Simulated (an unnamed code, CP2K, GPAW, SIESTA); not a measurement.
# One structure in several programs: VCu3S4 (P-43m, 8 atoms in the cell)

Band-structure calculation.

```
CELL_PARAMETERS angstrom
      5.36988     0.00000     0.00000
      0.00000     5.36988     0.00000
      0.00000     0.00000     5.36988
ATOMIC_POSITIONS crystal
  V  0.00000 0.00000 0.00000
  Cu 0.00000 0.50000 0.00000
  Cu 0.50000 0.00000 0.00000
  Cu 0.00000 0.00000 0.50000
  S  0.76292 0.23708 0.76292
  S  0.23708 0.23708 0.23708
  S  0.23708 0.76292 0.76292
  S  0.76292 0.76292 0.23708
```

Shared settings, as the unnamed code writes them: kpoints.mp_grid.grid = 5 5 5; scf.occupations.method = fermi_dirac; scf.occupations.width = 0.0037 Ry. Potentials and cutoffs stand in the table.

| code | model | gap along the path (eV) | smallest direct gap (eV) | cutoff |
|---|---|---|---|---|
| unnamed code | PBEsol, PAW files made with PBE | 1.03 | 1.43 | default |
| GPAW | PBEsol, GPAW PAW datasets PBEsol (made by gpaw-setup) | 1.02 | 1.37 | 800 eV |
| SIESTA | GGA PBEsol, numerical atomic orbitals DZP, PseudoDojo PBEsol standard norm-conserving potentials (rewritten from UPF to PSML) | 1.04 | 1.38 | grid 300 Ry |
| CP2K | PBEsol, GPW, DZVP-MOLOPT-SR-GTH basis, GTH-PBE potentials (GTH_POTENTIALS) | 1.04 | 1.41 | grid 600 Ry |

The spread over the programs that give each value: gap along the path within 0.02 eV; smallest direct gap within 0.06 eV.

SIESTA and CP2K use small atom-centred bases, whose incompleteness enters pressures, forces and empty levels differently from a plane-wave cutoff.

The starting cell comes from a database of computed structures (which also holds hypothetical and non-ambient phases and stackings), without a prior relaxation at this level.

Left out of this page: Elk (not drawn, or without a comparable value).

Keys are those of the unnamed code.
